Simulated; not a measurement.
# Cu3N under a change: pressure 30 GPa

Take Cu3N (space group Pm-3m, No. 221; a = 3.787 Å) as the base.

It is then changed as follows: a hydrostatic pressure of 30 GPa.

Method: r2SCAN (PAW; 500 eV plane waves; scalar-relativistic without spin-orbit coupling). k-mesh 9×9×9 (Γ-centred); smearing 0.05 eV (Fermi–Dirac).

The volume per atom drops by 2.01 Å³ (13.58 Å³ → 11.57 Å³) and the density increases by 1.088 g/cm³ (6.26 g/cm³ → 7.34 g/cm³). The enthalpy H = E + PV relative to the base's energy amounts to +2.33 eV/atom and the band gap changes from 0.23 eV to zero.

Final structure:

```
CELL_PARAMETERS angstrom
      3.59007     0.00000     0.00000
      0.00000     3.59007     0.00000
      0.00000     0.00000     3.59007
ATOMIC_POSITIONS crystal
  N  0.00000 0.00000 0.00000
  Cu 0.50000 0.00000 0.00000
  Cu 0.00000 0.00000 0.50000
  Cu 0.00000 0.50000 0.00000
```

A case with no gap was solved on a k-mesh chosen for an insulator, which is coarse for it. Load acts through the strain it causes; cell and atoms are relaxed under it. Stability against distortions was not tested. Competing high-pressure phases were not computed. All final runs are without spin polarisation. The zero or small gap of Cu3N can change with the level of theory.
